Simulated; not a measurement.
Step 1 of the relaxation of N interstitial in tetragonal ZrO2, charge −1: positions (Å) and forces (eV/Å). Method: PBE, PAW (plane waves to 420 eV). 2×2×2 shifted k-points, no spin polarisation. The relaxation began from host sites, with small random moves. Other starts of this defect can end lower.

```
97
Lattice="7.2421 7.2421 0.0000 -7.2421 7.2421 0.0000 0.0000 0.0000 10.5658" Properties=species:S:1:pos:R:3:forces:R:3 pbc="T T T"
Zr    -0.0321     0.0362     0.0354    0.5954   -0.8952    1.8508
Zr    -1.8638     1.8371     2.6340    1.5654   -1.1037    0.2727
Zr     1.8294     1.8053     2.5847   -1.3355   -1.0711    1.0749
Zr    -0.0035     3.6134    -0.0031    0.0987   -0.0780    0.2213
O     -0.0577     1.8043     1.0338    0.2203    1.7124   -0.5872
O     -0.0180     1.7600     3.6868   -0.0661    3.3654    0.9672
O     -1.8165     3.6177     1.6173   -0.1289    0.4552   -0.0858
O     -1.8081     3.6237     4.2728   -0.3775    0.1096    0.0195
O      1.8051     3.6233     1.6162   -0.0297    0.0569   -0.3164
O      1.8135     3.6262     4.2577   -0.0743    0.0527    0.2138
O      0.0085     5.4290     1.0167   -0.1166   -0.0063   -0.0265
O     -0.0043     5.4244     3.6564   -0.0438    0.0720   -0.0450
Zr    -0.0313     0.0125     5.3325    0.5088   -0.1647   -2.5621
Zr    -1.8058     1.8180     7.9229    0.0263   -0.2906    0.1559
Zr     1.8020     1.8129     7.9226    0.3428   -0.4665    0.1380
Zr     0.0000     3.6224     5.2918    0.2567   -0.3790   -0.5798
O     -0.0026     1.8087     6.2928   -0.0541    0.4519    0.6429
O      0.0075     1.8098     8.9476   -0.2628    0.2017   -0.0576
O     -1.8046     3.6239     6.9121   -0.0412   -0.0084   -0.0162
O     -1.8157     3.6140     9.5497    0.0850    0.0593   -0.1160
O      1.8036     3.6171     6.9101   -0.0064    0.1393   -0.0432
O      1.8087     3.6286     9.5428   -0.0645   -0.0253    0.0041
O      0.0061     5.4339     6.2950   -0.0274    0.1212    0.1695
O     -0.0012     5.4365     8.9501   -0.0807   -0.0649   -0.1444
Zr    -3.6193     3.6286    -0.0045   -0.2713   -0.1387    0.2414
Zr    -5.3970     5.4068     2.6838   -1.4495    1.4922   -0.6121
Zr    -1.8191     5.4289     2.6423    0.2402    0.0658   -0.0120
Zr    -3.6209     7.2332     0.0015   -0.7798    0.2486    0.0638
O     -3.6250     5.4357     1.0253    0.1152   -0.3367    0.0361
O     -3.6299     5.4302     3.6603    0.6749   -0.1956    0.3015
O     -5.3852     7.2801     1.6252    3.4455   -0.7584   -1.8651
O     -5.4437     7.1843     4.2542    1.4378    0.1490    1.1715
O     -1.8121     7.2342     1.6272    0.0934    0.0005    0.0282
O     -1.8075     7.2367     4.2710    0.0236   -0.0265   -0.0780
O     -3.6142     9.0535     1.0126    0.0985    0.2797   -0.0440
O     -3.6173     9.0532     3.6517    0.0558   -0.0599    0.1574
Zr    -3.6254     3.6216     5.2907    0.1452    0.0492   -0.0442
Zr    -5.4335     5.4228     7.9248   -0.3819    0.5304    0.2112
Zr    -1.8172     5.4330     7.9301    0.1045    0.2039   -0.0102
Zr    -3.6219     7.2504     5.2796   -0.7582    0.0659   -0.2239
O     -3.6154     5.4297     6.3080    0.0427   -0.1055   -0.0384
O     -3.6204     5.4399     8.9461    0.1119   -0.1635    0.0351
O     -5.4313     7.2360     6.8994    0.0524    0.1141    0.1782
O     -5.4274     7.2487     9.5430   -0.0316   -0.0045    0.0136
O     -1.8021     7.2401     6.9086    0.0069   -0.0565    0.0362
O     -1.8106     7.2508     9.5451    0.3252   -0.0627   -0.0098
O     -3.6251     9.0495     6.3086    0.0288    0.0808   -0.1224
O     -3.6221     9.0440     8.9404    0.0584    0.1559   -0.1087
Zr     3.6145     3.6223     0.0060    0.2674    0.0211    0.1017
Zr     1.8190     5.4307     2.6385    0.2848   -0.0045    0.2157
Zr     5.4901     5.4430     2.6480    0.2795    1.2751   -0.1224
Zr     3.6195     7.2372    -0.0074    0.4177   -0.0749    0.4264
O      3.6278     5.4266     1.0216   -0.2303   -0.0450   -0.2279
O      3.6143     5.4324     3.6657   -0.0039   -0.0881   -0.0643
O      1.8129     7.2482     1.6169   -0.0790   -0.0873    0.0433
O      1.8083     7.2353     4.2590   -0.0961    0.1213   -0.0306
O      5.3780     7.2568     1.6458   -3.0349    0.4281   -1.7800
O      5.4284     7.1964     4.3032   -1.5669    0.1937    0.7722
O      3.6173     9.0481     1.0116   -0.0808    0.3841   -0.0839
O      3.6178     9.0562     3.6522   -0.3884    0.0607    0.3545
Zr     3.6161     3.6285     5.2819   -0.0163    0.0746   -0.2677
Zr     1.8157     5.4325     7.9316   -0.0642    0.0343   -0.1327
Zr     5.4284     5.4287     7.9323    0.2894   -0.0318    0.0639
Zr     3.6247     7.2500     5.2850    0.2543   -0.5408   -0.3618
O      3.6138     5.4341     6.3060   -0.0403   -0.0742    0.0808
O      3.6206     5.4261     8.9356   -0.1077    0.0250    0.1040
O      1.8092     7.2444     6.8974   -0.0286    0.0337    0.2184
O      1.8103     7.2339     9.5437   -0.2378    0.0829   -0.1247
O      5.4289     7.2355     6.9114   -0.0094    0.2535    0.1752
O      5.4229     7.2424     9.5498   -0.2213    0.0555   -0.2334
O      3.6230     9.0481     6.2937    0.0156    0.3446    0.1654
O      3.6299     9.0527     8.9442   -0.2221    0.0753   -0.1800
Zr    -0.0006     7.2431     0.0089   -0.0317   -0.0618   -0.0197
Zr    -1.8062     9.0547     2.6491   -0.1834    0.2157   -0.2196
Zr     1.8026     9.0494     2.6443   -0.0057   -0.0018   -0.3290
Zr    -0.0043    10.8623    -0.0079   -0.1450    0.3829    0.2800
O      0.0034     9.0464     1.0239    0.0176   -0.0868   -0.0209
O      0.0030     9.0570     3.6525    0.0018   -0.0558    0.1785
O     -1.8058    10.8567     1.6272    0.0453   -0.2122   -0.0680
O     -1.8041    10.8581     4.2607    0.0105   -0.0540    0.1879
O      1.8188    10.8605     1.6206    0.0537   -0.2201    0.0986
O      1.8072    10.8569     4.2590    0.1426    0.0693    0.0637
O      0.0027    12.6590     0.9603   -0.0898   -1.2104   -0.2214
O     -0.0162    12.7202     3.6941    1.0841   -3.2014    1.1726
Zr     0.0044     7.2343     5.2817    0.0521    0.0172   -0.0041
Zr    -1.8021     9.0496     7.9239   -0.3507    0.0266    0.0444
Zr     1.8031     9.0524     7.9293    0.0589   -0.0900   -0.0461
Zr     0.0016    10.8718     5.2809   -0.2365    0.1526    0.1393
O      0.0061     9.0472     6.3051   -0.0032    0.0400   -0.0633
O     -0.0041     9.0595     8.9385    0.1712   -0.0752    0.0368
O     -1.8168    10.8605     6.9118    0.0526   -0.0056   -0.0832
O     -1.8128    10.8718     9.5479   -0.1478   -0.0826   -0.0772
O      1.8027    10.8670     6.9083    0.1302   -0.2475   -0.0868
O      1.8035    10.8682     9.5500    0.3045   -0.0813   -0.1885
O      0.0072    12.6763     6.3059   -0.0566   -0.4754    0.2434
O     -0.0066    12.6780     8.9383    0.0763   -0.1811   -0.3404
N     -0.0136    -0.0479     2.6080   -0.7103   -0.8497   -0.2447
```

The cell's energy here lies 5.70 eV above the relaxed end, reached after 26 steps.
